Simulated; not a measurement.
For rock-salt LaN, PBE (plane waves, PAW) gives:

- lattice parameter a: 5.311 Å
- bulk modulus: 122 GPa

Question: What does r²SCAN (PAW) give for the same quantities?

Answer: 
- lattice constant a: 5.305 Å (drops by 0.1 %)
- bulk modulus: 131 GPa (rises by 7.4 %)

Changes are worked out from the printed values.

Unless a cell is named, each level is at its own relaxed cell (PBE 18.73, r²SCAN 18.66 Å³/atom).

Caveats: the bulk modulus is −V dP/dV from two relaxed cells at ±2 % in volume (PBE, r²SCAN). The program's density-functional and Hartree–Fock values are scalar-relativistic unless marked +SOC, with PAW data made under PBE.
